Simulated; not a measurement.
**Short convergence ladders for the (110) slab of CaCl2 (cut from a parent of space group no. 58; 12 atoms in the cell)**

```yaml
crystal:
  lattice:
    - [4.19133, 0.00000, 0.00000]
    - [0.00000, 9.06249, 0.00000]
    - [0.00000, 0.00000, 22.09451]
  atoms:
    - { symbol: Ca, position: [0.50000, 0.28019, 0.39749] }
    - { symbol: Ca, position: [0.00000, 0.78019, 0.39749] }
    - { symbol: Cl, position: [0.50000, 0.58398, 0.40626] }
    - { symbol: Cl, position: [0.50000, 0.97640, 0.38872] }
    - { symbol: Cl, position: [0.00000, 0.26355, 0.47815] }
    - { symbol: Cl, position: [0.00000, 0.29682, 0.31682] }
    - { symbol: Ca, position: [0.50000, 0.79226, 0.60251] }
    - { symbol: Ca, position: [0.00000, 0.29226, 0.60251] }
    - { symbol: Cl, position: [0.50000, 0.09606, 0.61128] }
    - { symbol: Cl, position: [0.50000, 0.48847, 0.59374] }
    - { symbol: Cl, position: [0.00000, 0.77563, 0.68318] }
    - { symbol: Cl, position: [0.00000, 0.80890, 0.52185] }
```

Base method: PBEsol, default PAW files made with PBE (plane waves).

Base settings: basis.ecutwfc = 420 eV; kpoints.mp_grid.grid = 3 2 1; hamiltonian.xc = pbesol; hamiltonian.pseudopotentials = {kind: paw} (the program's default PAW files); scf.occupations.method = fermi_dirac; scf.occupations.width = 0.05 eV.

The count of work is k-points × plane waves × bands × iterations; it is no time. Core times come from one kind of shared machine, to one figure; runs under 30 s give none.

**The vacuum**

The mesh stays at the base's, so the ladder's end is converged at best in this setting alone.

Only quantities that move along the ladder and can be compared are tabulated; the gap is left out on so coarse a mesh.

| vacuum between outermost atoms (Å) | free energy less the last step's (meV/atom) | largest difference of a force vector from the last step's (eV/Å) | count of work / last |
|---|---|---|---|
| 3.0 | -16.57 | 0.186 | 0.29 |
| 4.0 | -7.32 | 0.079 | 0.32 |
| 5.0 | -3.48 | 0.037 | 0.34 |
| 6.0 | -1.70 | 0.018 | 0.37 |
| 7.0 | -0.84 | 0.009 | 0.40 |
| 8.0 | -0.42 | 0.004 | 0.42 |
| 10.0 | -0.10 | 0.001 | 0.47 |
| 12.0 | -0.03 | 0.000 | 0.53 |
| 14.0 | -0.01 | 0.000 | 0.58 |
| 17.0 | 0.00 | 0.000 | 0.66 |
| 20.0 | 0.00 | 0.000 | 0.74 |
| 25.0 | 0.00 | 0.000 | 0.87 |
| 30.0 | 0.00 | 0.000 | 1.0 |

Smallest vacuum between outermost atoms (Å) that holds the free energy within 5 meV/atom of the last step, with all finer ones: 5.0, at 0.34 of the last step's count of work; the step before is off by 7.3 meV/atom.

Smallest vacuum between outermost atoms (Å) that holds the forces within 0.005 eV/Å of the last step, with all finer ones: 8.0, at 0.42 of the last step's count of work; the step before is off by 0.009 eV/Å.

**The k-point mesh**

Only quantities that move along the ladder and can be compared are tabulated.

```tsv
kpoints.mp_grid.grid	free energy less the last step's (meV/atom)	largest difference of a force vector from the last step's (eV/Å)	gap on the mesh (eV)	count of work / last	core time / last (rough)
2 1 1	24.23	0.038	4.356	0.062	–
3 1 1	12.72	0.034	4.374	0.062	–
3 2 1	0.81	0.001	4.368	0.12	–
4 2 1	0.17	0.000	4.358	0.19	–
5 3 1	0.01	0.000	4.365	0.19	–
6 3 1	0.00	0.000	4.358	0.25	–
7 3 1	0.00	0.000	4.362	0.25	–
8 4 1	0.00	0.000	4.358	0.47	0.5
9 5 1	0.00	0.000	4.361	0.47	0.5
11 5 1	0.00	0.000	4.360	0.56	0.6
13 6 1	0.00	0.000	4.360	0.88	0.9
15 7 1	0.00	0.000	4.359	1.0	1
```

Coarsest kpoints.mp_grid.grid that holds the forces within 0.005 eV/Å of the last step, with all finer ones: 3 2 1, at 0.12 of the last step's count of work; the step before is off by 0.034 eV/Å.

Coarsest kpoints.mp_grid.grid that holds the free energy within 2 meV/atom of the last step, with all finer ones: 3 2 1, at 0.12 of the last step's count of work; the step before is off by 13 meV/atom.

The gap on the mesh jumps up and down from mesh to mesh; it is no smooth measure of convergence.

**The plane-wave cutoff**

The mesh stays at the base's, so the ladder's end is converged at best in this setting alone.

Only quantities that move along the ladder and can be compared are tabulated; the gap is left out on so coarse a mesh.

| basis.ecutwfc | free energy less the last step's (meV/atom) | largest difference of a force vector from the last step's (eV/Å) | count of work / last |
|---|---|---|---|
| 210 eV | 486.18 | 0.094 | 0.14 |
| 250 eV | 105.18 | 0.007 | 0.16 |
| 295 eV | 16.56 | 0.001 | 0.21 |
| 355 eV | 0.95 | 0.000 | 0.28 |
| 420 eV | 0.17 | 0.000 | 0.35 |
| 505 eV | 0.11 | 0.000 | 0.47 |
| 630 eV | 0.03 | 0.000 | 0.65 |
| 840 eV | 0.00 | 0.000 | 1.0 |

Coarsest basis.ecutwfc that holds the free energy within 0.5 meV/atom of the last step, with all finer ones: 420 eV, at 0.35 of the last step's count of work; the step before is off by 0.95 meV/atom.

Coarsest basis.ecutwfc that holds the forces within 0.005 eV/Å of the last step, with all finer ones: 295 eV, at 0.21 of the last step's count of work; the step before is off by 0.007 eV/Å.

On the base run: the starting cell comes from a database of computed structures (which also holds hypothetical and non-ambient phases and stackings), without a prior relaxation at this level. The slab is cut from that crystal, and its faces are unrelaxed. Its lattice was rescaled by up to half a per cent. Spin polarisation is off, though cut faces can carry moments; a gap of a slab can lie between surface states.

Left out of this page: 1 run of the series outside the window shown, repeating another row's setting, or not comparable.

Keys are those of the program.
